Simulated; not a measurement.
## Carrier properties of GaN (P6_3mc)

Data:

```
GaN
1.0
    3.18258     0.00000     0.00000
   -1.59129     2.75620     0.00000
    0.00000     0.00000     5.18546
Ga N
2 2
Direct
  0.66667   0.33333   0.49919
  0.33333   0.66667   0.99919
  0.66667   0.33333   0.87581
  0.33333   0.66667   0.37581
```

Method: PBEsol with spin-orbit coupling, rigid bands (plane waves, PAW). Condition of this run: spin-orbit coupling switched on. Geometry: cell and atoms relaxed with PBEsol.

```yaml
band_gap: 1.88 eV
electron conductivity mass (300 K, dilute): 0.186 (x), 0.186 (y), 0.167 (z) mₑ
hole conductivity mass (300 K, dilute): 1.44 (x), 1.44 (y), 1.78 (z) mₑ
effective density of states N_c (300 K): 1.9e18 cm⁻³
effective density of states N_v (300 K): 8.9e19 cm⁻³
density_of_states_mass_electrons: 0.179 mₑ
density_of_states_mass_holes: 2.3 mₑ
Seebeck coefficient, n-type 1e19 cm⁻³, 300 K: -104 μV/K
best n-type power factor at 300 K for τ = 10 fs (best axis; densities from 1e16 to 1e21 cm⁻³ tried, whether or not they can be reached): 1.73 μW/(cm·K²) at 1e19 cm⁻³
Seebeck coefficient, p-type 1e19 cm⁻³, 300 K: 420 μV/K
```

Rigid bands; masses and Seebeck coefficients take one relaxation time τ for all states and one kind of carrier; polarons and phonon drag are left out.
